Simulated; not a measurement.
A structure of CdI2 on Bi2Se3 (CdI2 octahedral (1T); layers strained to one cell) off equilibrium:

```
CELL_PARAMETERS angstrom
      4.12556     0.00000     0.00000
     -2.06278     3.57284     0.00000
      0.00000     0.00000    31.94000
ATOMIC_POSITIONS crystal
  Se 0.33333 0.66667 0.28178
  Bi 0.66667 0.33333 0.33500
  Se 0.00000 0.00000 0.39762
  Bi 0.33333 0.66667 0.46024
  Se 0.66667 0.33333 0.51346
  I  0.00000 0.00000 0.61052
  Cd 0.66667 0.33333 0.66437
  I  0.33333 0.66667 0.71822
```

Calculation: PBE (plane waves to 420 eV, PAW). No spin–orbit coupling. Its k-point mesh 9×9×1, Fermi–Dirac width 0.01 eV. A dipole correction is on.

### Question
What forces act on the atoms (eV/Å, in the order given)?

### Answer
```
atom     Fx     Fy      Fz
----  -----  -----  ------
Se1   0.000  0.000   0.714
Bi2   0.000  0.000  -0.571
Se3   0.000  0.000   0.007
Bi4   0.000  0.000   0.498
Se5   0.000  0.000  -0.792
I6    0.000  0.000  -0.354
Cd7   0.000  0.000   0.018
I8    0.000  0.000   0.478
```
